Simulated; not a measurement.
# Be12Mo: pressure series

Base system: Be12Mo (space group I4/mmm, No. 139; a = 7.182 Å, c = 4.182 Å; a cell from a computed database, its experimental status unchecked).

Cell and atoms are relaxed at each pressure.

Calculations: PBEsol, without spin-orbit coupling.

```csv
P (GPa),V (Å³/atom)
-2.00,8.417
-1.00,8.357
0.30,8.281
0.70,8.258
1.50,8.213
3.00,8.132
5.01,8.030
7.51,7.909
10.01,7.796
```

### Question
Fit a third-order Birch–Murnaghan equation of state.

### Answer
Least squares on P(V) = (3B₀/2)[(V₀/V)^(7/3) − (V₀/V)^(5/3)]·[1 + (3/4)(B₀′ − 4)((V₀/V)^(2/3) − 1)] gives V₀ = 8.30 Å³/atom, B₀ = 144 GPa and B₀′ = 3.6.

Load acts through the strain it causes; cell and atoms are relaxed under it. Whether these cells are dynamically stable was not tested. Competing high-pressure phases were not computed. The base started in C2/m and relaxed to I4/mmm at this level. All final runs are without spin polarisation.
